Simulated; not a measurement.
The reference is ZrS2 in the CdI2 type structure (space group P-3m1, No. 164; a = 3.578 Å, c = 5.540 Å; layered, stacked along the Cartesian z axis). Axes: x lies along a and z along c of the hexagonal cell.

All numbers come from PBEsol-D3(BJ), no spin-orbit coupling.

The change: uniaxial strain ε_xx = −1.50 %, all other strain components held at zero, atoms relaxed at fixed cell.

Task: Predict the stress tensor and what it implies for the stiffness.

Result: Stress of the strained cell less that of the base (GPa, compression positive):
```
   2.26    0.00    0.00
   0.00    0.43   -0.07
   0.00   -0.07    0.19
```

Then −Δσ_ii/ε with ε = -0.0150 gives secant stiffness values (nonlinear terms included at this strain): C11 ≈ 151 GPa and C12 ≈ 28 GPa.

Stability against distortions was not tested.
